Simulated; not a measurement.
## SrO: biaxial strain −2.50 %, plane normal [001], relaxed out of plane

Base system: SrO in the rock salt structure (space group Fm-3m, No. 225; a = 5.195 Å). Axes: x, y, z lie along the cube axes.

Modification: compressive biaxial strain of 2.50 % in the plane normal to [001], as in epitaxy on a mismatched substrate; the out-of-plane cell vector and the atoms relax.

Level of theory: plane-wave PAW DFT at the PBE level (unnamed code 420 eV), no spin-orbit coupling. Settings: 11×11×11 k-points, 0.05 eV Fermi–Dirac smearing.

| quantity | base | changed | shift |
|---|---|---|---|
| space group | Fm-3m (No. 225) | I4/mmm (No. 139) | – |
| shortest interatomic distance | 2.597 Å | 2.533 Å | -0.0649 Å |
| energy relative to the base (free energy F) | 0 meV/atom | +14 meV/atom | +14 meV/atom |
| band gap | 3.33 eV | 3.23 eV | -0.10 eV |
| gap character | – | indirect, Γ → X | – |
| smallest direct gap | 3.42 eV | 3.28 eV | -0.14 eV |
| valence-band top at Γ (three highest levels, from the VBM) | 0.00, 0.00, 0.00 eV | 0.00, 0.00, -0.14 eV | – |
| valley order (the lowest conduction-band minima on the path, energy above the VBM, named in the base's zone) | X along ⟨100⟩ 3.33 eV; Γ 3.79 eV | X along [100] 3.23 eV; X along [001] 3.36 eV; Γ 3.95 eV | – |
| out-of-plane strain | – | +1.57 % | – |
| ratio −ε⊥/ε∥ | – | 0.63 | – |
| mean in-plane stress (compression positive) | – | +5.3 GPa | – |

Final structure (turned so that z lies along the plane normal):

```yaml
crystal:
  lattice:
    - [3.58153, 0.00000, 0.00000]
    - [0.00000, 3.58153, 0.00000]
    - [1.79076, -1.79076, 2.63818]
  atoms:
    - { symbol: Sr, position: [0.00000, 0.00000, 0.00000] }
    - { symbol: O, position: [0.50000, 0.50000, 0.00000] }
```

Whether these cells are dynamically stable was not tested. Labels are those of the standard path for the cell's own space group.
